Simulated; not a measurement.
Starting geometry of a relaxation of a model of amorphous Fe40B10, as a machine-learned potential (CHGNet) left it. It is a model cell: composition and starting density were chosen by hand, and all elements were melted together.

```
CELL_PARAMETERS angstrom
      8.02839     0.00000     0.00000
      0.00000     8.02839     0.00000
      0.00000     0.00000     8.02839
ATOMIC_POSITIONS crystal
  Fe 0.16928 0.89038 0.22740
  Fe 0.85564 0.05438 0.66002
  Fe 0.32914 0.27854 0.60606
  Fe 0.08797 0.23276 0.78109
  Fe 0.31407 0.61753 0.17215
  Fe 0.16012 0.03944 0.48581
  Fe 0.12953 0.84669 0.70901
  Fe 0.54824 0.61478 0.96836
  Fe 0.65788 0.67060 0.30398
  Fe 0.39541 0.79599 0.41473
  Fe 0.35609 0.37448 0.89144
  Fe 0.29211 0.14168 0.08088
  Fe 0.98965 0.18964 0.20344
  Fe 0.09331 0.52386 0.72865
  Fe 0.03094 0.71202 0.99971
  Fe 0.31194 0.85196 0.94413
  Fe 0.82783 0.22583 0.91712
  Fe 0.49816 0.37148 0.17999
  Fe 0.23992 0.34195 0.30596
  Fe 0.47446 0.49334 0.45044
  Fe 0.71004 0.27129 0.43091
  Fe 0.66081 0.95871 0.42022
  Fe 0.42821 0.96762 0.64152
  Fe 0.79542 0.44026 0.15179
  Fe 0.42760 0.11632 0.35446
  Fe 0.84528 0.53472 0.51290
  Fe 0.93311 0.81976 0.46835
  Fe 0.82112 0.53673 0.85250
  Fe 0.86174 0.90370 0.18808
  Fe 0.37599 0.64315 0.69838
  Fe 0.68074 0.14078 0.15854
  Fe 0.53450 0.88640 0.13332
  Fe 0.65484 0.73782 0.63101
  Fe 0.01996 0.29221 0.49657
  Fe 0.08860 0.41242 0.03262
  Fe 0.15551 0.60811 0.44700
  Fe 0.53755 0.11058 0.88750
  Fe 0.77276 0.86901 0.89544
  Fe 0.04368 0.01210 0.96070
  Fe 0.60497 0.38996 0.70525
  B  0.28099 0.08060 0.81799
  B  0.53336 0.83847 0.83808
  B  0.78564 0.68295 0.08059
  B  0.90498 0.72511 0.70493
  B  0.00513 0.44857 0.29431
  B  0.92894 0.65402 0.26296
  B  0.61759 0.35960 0.96022
  B  0.89689 0.06731 0.40113
  B  0.85478 0.33222 0.67726
  B  0.25092 0.60466 0.92090
```

These are PBE, scalar-relativistic without spin-orbit coupling (plane waves to 420 eV, PAW) values and carry that method's errors. Sampling: one k-point at (1/4, 1/4, 1/4); Fermi-Dirac width 0.1 eV; collinear spin, started from moments on atoms; no Hubbard U, moments started parallel, and no other order was tried (at the end a net moment of 81.8 μB, ferromagnetic, with all Fe moments parallel at 1.6 to 2.6 μB). One k-point is coarse where levels lie close to the Fermi energy, as here: forces can move by some tenths of an eV/Å on a denser mesh. The cell may change its volume and shape.

Bonds are counted up to Fe-Fe 3.18 Å, Fe-B 2.64 Å, B-B 2.08 Å.

Task: What does the relaxation do?

Result: The energy falls by 24 meV/atom in 13 steps, and the largest force component goes from 0.47 to 0.023 eV/Å. The run converged. The volume changes by -0.2 %, to 516.5 Å³ (the energy change holds a step of up to some meV/atom where a fresh plane-wave basis is taken at the new cell). Stress components of up to 0.0 GPa stay. Mean coordination at one set of cut-offs (metal atoms count anions alone where O, N, F or Cl are present): Fe 13.47 to 13.68, B 8.50 to 8.70.

Task: Which 6 atoms move most, and how (Å, apart from the cell's own change and a common shift)?

Result: 
```tsv
atom	dx	dy	dz
B45	0.44	0.25	-0.48
Fe34	-0.20	0.18	-0.25
B44	0.00	0.28	0.23
Fe3	-0.21	0.27	-0.04
Fe23	0.19	0.22	0.06
Fe32	-0.23	0.04	0.19
```
